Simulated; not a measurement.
GaCuSe2, response to strain

Start from GaCuSe$_{2}$ in the chalcopyrite structure (space group I-42d, No. 122; a = 5.672 Å, c = 11.263 Å). Axes: x, y, z lie along a, b, c of the conventional cell.

Strains are applied to the cell and any free atomic positions relax.

Method: PBE, PAW, cutoff 420 eV, scalar-relativistic without spin-orbit coupling.

Candidates:
(a) isotropic strain −5.13 %
(b) strain tensor (xx, yy, zz, yz, xz, xy) = (−1.18, +1.95, +0.18, −0.11, −1.17, +0.15) %
(c) isotropic strain +2.61 %

Notes on the quantities. energy relative to the base: free energy F.

Order them by energy relative to the base, lowest first.

(b) strain tensor (xx, yy, zz, yz, xz, xy) = (−1.18, +1.95, +0.18, −0.11, −1.17, +0.15) % (+3.2 meV/atom), (c) isotropic strain +2.61 % (+24 meV/atom), (a) isotropic strain −5.13 % (+123 meV/atom)

No phonon test of stability was made. The final runs are not spin-polarised.
